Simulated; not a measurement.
Take GeTe (space group R3m, No. 160; layered) as the base.

```
GeTe
1.0
    2.09351     1.20869     3.68680
   -2.09351     1.20869     3.68680
    0.00000    -2.41737     3.68680
Ge Te
1 1
Cartesian
  0.00000   0.00000   2.56427
  0.00000   0.00000   8.49612
```

Cartesian axes are those of the cell as printed.

Structures relaxed with r2SCAN (plane waves to 500 eV, PAW, no spin-orbit coupling).

Base:

Simulated powder pattern, Cu Kα, λ = 1.54184 Å (kinematic, ideal powder, no thermal factors, no anomalous dispersion; the 10 strongest lines at most, above 2 %, up to 2θ = 90°):

| 2θ (°) | I/Imax (%) | hkl |
|---|---|---|
| 24.14 | 9.5 | (003) |
| 25.86 | 10 | (101) |
| 29.46 | 100 | (012) |
| 41.05 | 35 | (104) |
| 43.21 | 37 | (110) |
| 53.16 | 19 | (202) |
| 61.12 | 11 | (024) |
| 67.73 | 12 | (116) |
| 70.83 | 16 | (122) |
| 77.78 | 10 | (214) |

After one change:

Simulated powder pattern, Cu Kα, λ = 1.54184 Å (kinematic, ideal powder, no thermal factors, no anomalous dispersion; the 10 strongest lines at most, above 2 %, up to 2θ = 90°):

| 2θ (°) | I/Imax (%) |
|---|---|
| 24.72 | 8.6 |
| 25.40 | 10 |
| 29.21 | 100 |
| 41.35 | 33 |
| 42.22 | 38 |
| 52.16 | 19 |
| 60.58 | 11 |
| 68.03 | 11 |
| 69.27 | 16 |
| 76.60 | 11 |

Task: Name the change that was made.
A) uniaxial stress, 5 GPa compression along z
B) biaxial strain +2.25 %, plane normal [001], relaxed out of plane
C) uniaxial stress, 2 GPa tension along x
D) isotropic strain −1.38 %

Result: B, biaxial strain +2.25 %, plane normal [001], relaxed out of plane. Its volume per atom is 28.59 Å³ against 27.99 Å³, and its space group is R3m (No. 160).

Beyond what the load breaks, stability against distortions was not tested. The final runs are not spin-polarised. No dispersion term is included, though the crystal is made of layers, chains or molecules, so its spacings can come out too wide.

The program is a first-principles code.
